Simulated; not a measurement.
The parent structure is BeTe in the zinc blende structure (space group F-43m, No. 216; a = 5.664 Å). Axes: x, y, z lie along the cube axes.

All numbers come from PBE/PAW, no spin-orbit coupling.

It is then changed as follows: compressive biaxial strain of 1.25 % in the plane normal to [111], as in epitaxy on a mismatched substrate; the out-of-plane cell vector and the atoms relax.

Task: How does this affect the in-plane stress, ratio −ε⊥/ε∥ and energy relative to the base?

Result: The mean in-plane stress (compression positive) is +1.8 GPa; the ratio −ε⊥/ε∥ comes out as 0.40; the energy increases by 3.1 meV/atom.

Stability against distortions was not tested.
